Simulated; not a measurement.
# Effect of 4 layers on SrO

The reference is SrO in the rock salt structure (space group Fm-3m, No. 225; a = 5.195 Å). Axes: x, y, z lie along the cube axes.

One thing is altered: a free-standing slab of 4 layers (8 atoms, 2 a layer) is cut normal to the z axis, with 15 Å of vacuum and the in-plane cell held at bulk.

Level of theory: PBE, PAW, cutoff 420 eV, without spin-orbit coupling. Settings: 9×9×1 k-points, 0.05 eV Fermi–Dirac smearing, for the changed cell.

- Layer's space group (with vacuum): P4/nmm (No. 129)
- Band gap: 2.42 eV (base 3.33 eV)
- Gap character: direct at Γ
- Valence-band top at Γ (three highest levels, from the VBM): 0.00, 0.00, -0.02 eV (base 0.00, 0.00, 0.00 eV)
- Excess energy per area of both faces (slab less bulk energy over the cell's area: twice a surface energy): 1.01 J/m²
- Thickness between the outermost nuclei: 7.72 Å
- Change of the spacing d12 from its bulk value of 2.598 Å: -3.4 %
- Change of the spacing d23 from its bulk value of 2.598 Å: +1.6 %

Slab and bulk use different k-meshes, which limits the precision of the excess energy. Whether these cells are dynamically stable was not tested. Labels are those of the standard path for the cell's own space group.
